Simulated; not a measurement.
Strongest site found for several adsorbates on fcc Rh (111).

These are PBE (plane waves to 420 eV, PAW) values and carry that method's errors.

Counted are starts at which the adsorbate stayed whole and on top. Thin slabs; no dispersion, zero-point or thermal terms; negative values mean binding.

| adsorbate, area an adsorbate | reference | bonded to | E_ads (eV) | shortest bond to the host (Å) |
|---|---|---|---|---|
| NH3, 25 Å² | NH3(g) | Rh | [?] | 2.15 |
| I, 25 Å² | ½ I2(g) | 3 Rh | [?] | 2.69 |
| CO, 25 Å² | CO(g) | 3 Rh | -1.90 | [?] |
| CH3, 25 Å² | CH4(g) − ½ H2(g) | 3 Rh | 0.66 | 2.28 |
| OH, 6 Å² | H2O(g) − ½ H2(g) | Rh | 0.48 | 1.93 |
| OH, 25 Å² | H2O(g) − ½ H2(g) | 2 Rh | [?] | 2.12 |
| Si, 25 Å² | bulk silicon, per atom | 3 Rh | [?] | 2.31 |
| CO, 6 Å² | CO(g) | 3 Rh | -1.17 | 2.11 |
| Si, 6 Å² | bulk silicon, per atom | 3 Rh | -0.75 | 2.48 |

### Question
What belongs in the gaps?

### Answer

- NH3, 25 Å², E_ads (eV): -0.68
- I, 25 Å², E_ads (eV): -1.97
- CO, 25 Å², shortest bond to the host (Å): 2.09
- OH, 25 Å², E_ads (eV): 0.27
- Si, 25 Å², E_ads (eV): -1.14
